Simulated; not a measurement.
Unnamed-code run on TiCd (P4/nmm, 4 atoms in the cell): self-consistent single point.

Method: PBEsol, default PAW files made with PBE (plane waves; the unnamed code).

The change in words: the bulk crystal; kpoints.mp_grid.grid: 10 10 1 → 22 22 7. The reference is an unrelaxed (001) slab of TiCd, four atomic layers thick, with vacuum along c. Reference geometry:
```xyz
4
Lattice="2.9025 0.0000 0.0000 0.0000 2.9025 0.0000 0.0000 0.0000 20.6435" Properties=species:S:1:pos:R:3 pbc="T T T"
Ti     0.0000     1.4513     9.3368
Ti     1.4513     0.0000    11.3068
Cd     0.0000     1.4513    13.6435
Cd     1.4513     0.0000     7.0000
```

Reference input (self-consistent single point, DFT, PBEsol, plane waves, default PAW files made with PBE): basis.ecutwfc = 420 eV; kpoints.mp_grid.grid = 10 10 1; hamiltonian.xc = pbesol; hamiltonian.pseudopotentials = {kind: paw} (the program's default PAW files); scf.occupations.method = fermi_dirac; scf.occupations.width = 0.1 eV. This run's input differs from it in these lines:

Unnamed-code input:
```diff
@@ -4,8 +4,8 @@
     - [0.000000, 2.902540, 0.000000]
-    - [0.000000, 0.000000, 20.643512]
+    - [0.000000, 0.000000, 9.059251]
   atoms:
-    - { symbol: Ti, position: [0.000000, 0.500000, 0.452288] }
-    - { symbol: Ti, position: [0.500000, 0.000000, 0.547718] }
-    - { symbol: Cd, position: [0.000000, 0.500000, 0.660910] }
-    - { symbol: Cd, position: [0.500000, 0.000000, 0.339090] }
+    - { symbol: Ti, position: [0.000000, 0.500000, 0.391270] }
+    - { symbol: Ti, position: [0.500000, 0.000000, 0.608730] }
+    - { symbol: Cd, position: [0.000000, 0.500000, 0.866670] }
+    - { symbol: Cd, position: [0.500000, 0.000000, 0.133330] }
 basis:
@@ -13,3 +13,3 @@
 kpoints:
-  mp_grid: { grid: [10, 10, 1] }
+  mp_grid: { grid: [22, 22, 7] }
 hamiltonian:
```

Log, with long lists cut:

```
SCF iter   1: F=—  HF=-21316.284618 eV  |F-HF|=—  |Δ(HF+E_count)|=         —  Δρ=8.04e-3  dr2=4.96e-2  ethr=1.77e-3  ⟨swp⟩=4.7  Hψ=37772  notcnv=0
all-band conjugate gradients solve this SCF's bands
preconditioner: auto → Kerker (q_TF=auto, 2.649 Å⁻¹)
SCF iter   2: F=—  HF=-21316.274835 eV  |F-HF|=—  |Δ(HF+E_count)|=   9.78e-3  Δρ=3.34e-3  dr2=1.21e-2  ethr=7.75e-5  ⟨swp⟩=2.2  Hψ=21391  notcnv=0
SCF iter   3: F=—  HF=-21316.272762 eV  |F-HF|=—  |Δ(HF+E_count)|=   2.07e-3  Δρ=9.57e-4  dr2=1.40e-3  ethr=1.90e-5  ⟨swp⟩=2.1  Hψ=16930  notcnv=0
SCF iter   4: F=—  HF=-21316.272558 eV  |F-HF|=—  |Δ(HF+E_count)|=   2.05e-4  Δρ=1.99e-4  dr2=7.98e-5  ethr=2.18e-6  ⟨swp⟩=2.0  Hψ=14276  notcnv=0
SCF iter   5: F=—  HF=-21316.272466 eV  |F-HF|=—  |Δ(HF+E_count)|=   9.15e-5  Δρ=5.94e-5  dr2=3.47e-6  ethr=1.25e-7  ⟨swp⟩=2.0  Hψ=13361  notcnv=0
SCF iter   6: F=—  HF=-21316.272466 eV  |F-HF|=—  |Δ(HF+E_count)|=   7.29e-8  Δρ=1.44e-5  dr2=5.20e-7  ethr=5.42e-9  ⟨swp⟩=2.8  Hψ=21059  notcnv=0
SCF iter   7: F=-21316.272466 eV  HF=-21316.272466 eV  |F-HF|=1.84e-8  |Δ(HF+E_count)|=   5.31e-8  Δρ=3.05e-6  dr2=2.36e-8  ethr=1.56e-10  ⟨swp⟩=4.8  Hψ=39648  notcnv=0
SCF 1 converged in 7 iterations: F = -21316.272466 eV  dr2 = 2.36e-8
Free energy (F): -21316.272466 eV
Internal energy: -21316.185434 eV  (E = F + TS)
E sigma→0 (E₀):  -21316.228950 eV
Entropy (-TS):   -0.087032 eV (-21.758 meV/atom)
Fermi energy:    14.217775 eV
--- Forces (eV/Å), atoms counted from 1 ---
  atom   1  Ti     0.00000000     0.00000000     0.02368664
  atom   2  Ti     0.00000000     0.00000000    -0.02368664
  atom   3  Cd     0.00000000     0.00000000    -0.06974810
  atom   4  Cd     0.00000000     0.00000000     0.06974810
--- Stress (GPa, compression-positive) ---
       -4.058828       0.000000       0.000000
        0.000000      -4.058828       0.000000
        0.000000       0.000000      -4.280315
  P = ⅓ Tr σ = -4.1327 GPa (-41.327 kbar)
  The stress holds the Pulay correction. Without it, at fixed plane waves, as pw.x and ABINIT print it: P = -4.1609 GPa
```

The run converged in 7 iterations. Against the reference run on the slab, whose two surfaces cost energy, the free energy falls by 263 meV/atom and the largest force goes from 0.325 to 0.070 eV/Å.

The starting cell comes from a database of computed structures (which also holds hypothetical and non-ambient phases and stackings), without a prior relaxation at this level. Its lattice was rescaled by up to half a per cent. Spin polarisation is off. With a pressure of about -4 GPa the cell is away from its equilibrium volume at this level. The unnamed code's pressure includes its estimate of the finite-basis (Pulay) stress.

Cost on one core of a shared machine: roughly 30 s.
